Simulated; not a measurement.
**A computed series for Lu: response to strain**

Base system: Lu in the hcp (Mg type) structure (space group P6_3/mmc, No. 194; a = 3.506 Å, c = 5.482 Å; relaxed with 0.1 eV smearing). Axes: x lies along a and z along c of the hexagonal cell.

Strains are applied to the cell and any free atomic positions relax; under biaxial strain the out-of-plane vector relaxes too.

Levels (PAW): PBE (420 eV, no SOC); r2SCAN (500 eV, scalar-relativistic without spin-orbit coupling); PBE+SOC (420 eV, with spin-orbit coupling).

Pressures by level, all at the geometries relaxed with PBE:

```json
[
 {"case": "base", "PBE": "0.0 GPa", "r2SCAN": "-0.1 GPa", "PBE+SOC": "-0.3 GPa"},
 {"case": "biaxial strain +4.65 %, plane normal [001], relaxed out of plane", "PBE": "-2.8 GPa", "r2SCAN": "-3.1 GPa", "PBE+SOC": "-3.1 GPa"},
 {"case": "strain tensor (xx, yy, zz, yz, xz, xy) = (−1.27, −0.70, −2.64, +0.68, +1.76, +0.54) %", "PBE": "2.3 GPa", "r2SCAN": "2.2 GPa", "PBE+SOC": "2.0 GPa"}
]
```

Single points use the geometry relaxed with PBE. Their cutoffs differ, which shifts pressures a little. The spin-orbit shifts are approximate. Whether these cells are dynamically stable was not tested.
